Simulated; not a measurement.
Cell of (MgS)11/(ZnSe)4 zinc blende (111) superlattice on MgS (MgS held in this type, which need not be the stable form), with its geometry taken from a PBE run:

```xyz
30
Lattice="4.0292 0.0000 0.0000 -2.0146 3.4894 0.0000 0.0000 0.0000 49.5001" Properties=species:S:1:pos:R:3 pbc="T T T"
Mg     0.0000     0.0000     0.0401
S      0.0000     0.0000     2.5087
Mg     0.0000     2.3262     3.3291
S      0.0000     2.3262     5.7951
Mg     2.0146     1.1631     6.6166
S      2.0146     1.1631     9.0828
Mg     0.0000     0.0000     9.9044
S      0.0000     0.0000    12.3708
Mg     0.0000     2.3262    13.1926
S      0.0000     2.3262    15.6594
Mg     2.0146     1.1631    16.4815
S      2.0146     1.1631    18.9486
Mg     0.0000     0.0000    19.7710
S      0.0000     0.0000    22.2385
Mg     0.0000     2.3262    23.0612
S      0.0000     2.3262    25.5290
Mg     2.0146     1.1631    26.3519
S      2.0146     1.1631    28.8200
Mg     0.0000     0.0000    29.6430
S      0.0000     0.0000    32.1114
Mg     0.0000     2.3262    32.9310
S      0.0000     2.3262    35.4041
Zn     2.0146     1.1631    36.1116
Se     2.0146     1.1631    38.5921
Zn     0.0000     0.0000    39.4296
Se     0.0000     0.0000    41.9109
Zn     0.0000     2.3262    42.7516
Se     0.0000     2.3262    45.2320
Zn     2.0146     1.1631    46.0717
Se     2.0146     1.1631    48.5489
```

Calculation: HSE06 (plane waves to 420 eV, PAW). No spin–orbit coupling. Its k-point mesh 6×6×1, Fermi–Dirac width 0.01 eV. HSE06 ran on meshes of its own (6×6×1); its edges and gaps are taken over the mesh and over extra points off it, mostly where PBE has its edges.

Problem. Give the plane-averaged electrostatic potential energy of an electron along the normal (the smooth PAW potential), about its mean over the cell.

Solution. 
```json
[
 {"z (Å)": "0.000", "V (eV)": "-4.72"},
 {"z (Å)": "0.825", "V (eV)": "3.15"},
 {"z (Å)": "1.650", "V (eV)": "4.42"},
 {"z (Å)": "2.475", "V (eV)": "-2.91"},
 {"z (Å)": "3.300", "V (eV)": "-5.29"},
 {"z (Å)": "4.125", "V (eV)": "3.21"},
 {"z (Å)": "5.088", "V (eV)": "3.17"},
 {"z (Å)": "5.913", "V (eV)": "-3.72"},
 {"z (Å)": "6.738", "V (eV)": "-4.15"},
 {"z (Å)": "7.563", "V (eV)": "4.05"},
 {"z (Å)": "8.388", "V (eV)": "3.05"},
 {"z (Å)": "9.213", "V (eV)": "-3.78"},
 {"z (Å)": "10.038", "V (eV)": "-4.02"},
 {"z (Å)": "10.863", "V (eV)": "4.12"},
 {"z (Å)": "11.688", "V (eV)": "2.93"},
 {"z (Å)": "12.513", "V (eV)": "-3.84"},
 {"z (Å)": "13.338", "V (eV)": "-3.90"},
 {"z (Å)": "14.163", "V (eV)": "4.18"},
 {"z (Å)": "15.125", "V (eV)": "1.17"},
 {"z (Å)": "15.950", "V (eV)": "-4.80"},
 {"z (Å)": "16.775", "V (eV)": "-2.20"},
 {"z (Å)": "17.600", "V (eV)": "4.77"},
 {"z (Å)": "18.425", "V (eV)": "1.06"},
 {"z (Å)": "19.250", "V (eV)": "-4.85"},
 {"z (Å)": "20.075", "V (eV)": "-2.05"},
 {"z (Å)": "20.900", "V (eV)": "4.81"},
 {"z (Å)": "21.725", "V (eV)": "0.95"},
 {"z (Å)": "22.550", "V (eV)": "-4.91"},
 {"z (Å)": "23.375", "V (eV)": "-1.92"},
 {"z (Å)": "24.200", "V (eV)": "4.85"},
 {"z (Å)": "25.163", "V (eV)": "-0.59"},
 {"z (Å)": "25.988", "V (eV)": "-5.68"},
 {"z (Å)": "26.813", "V (eV)": "0.02"},
 {"z (Å)": "27.638", "V (eV)": "5.15"},
 {"z (Å)": "28.463", "V (eV)": "-0.66"},
 {"z (Å)": "29.288", "V (eV)": "-5.70"},
 {"z (Å)": "30.113", "V (eV)": "0.14"},
 {"z (Å)": "30.938", "V (eV)": "5.17"},
 {"z (Å)": "31.763", "V (eV)": "-0.73"},
 {"z (Å)": "32.588", "V (eV)": "-5.74"},
 {"z (Å)": "33.413", "V (eV)": "0.32"},
 {"z (Å)": "34.238", "V (eV)": "5.21"},
 {"z (Å)": "35.200", "V (eV)": "-2.18"},
 {"z (Å)": "36.025", "V (eV)": "-5.06"},
 {"z (Å)": "36.850", "V (eV)": "3.16"},
 {"z (Å)": "37.675", "V (eV)": "4.54"},
 {"z (Å)": "38.500", "V (eV)": "-0.54"},
 {"z (Å)": "39.325", "V (eV)": "-4.66"},
 {"z (Å)": "40.150", "V (eV)": "2.99"},
 {"z (Å)": "40.975", "V (eV)": "4.67"},
 {"z (Å)": "41.800", "V (eV)": "-0.41"},
 {"z (Å)": "42.625", "V (eV)": "-4.74"},
 {"z (Å)": "43.450", "V (eV)": "2.77"},
 {"z (Å)": "44.275", "V (eV)": "4.82"},
 {"z (Å)": "45.238", "V (eV)": "-1.19"},
 {"z (Å)": "46.063", "V (eV)": "-3.97"},
 {"z (Å)": "46.888", "V (eV)": "3.94"},
 {"z (Å)": "47.713", "V (eV)": "4.06"},
 {"z (Å)": "48.538", "V (eV)": "-0.25"},
 {"z (Å)": "49.363", "V (eV)": "-4.99"}
]
```
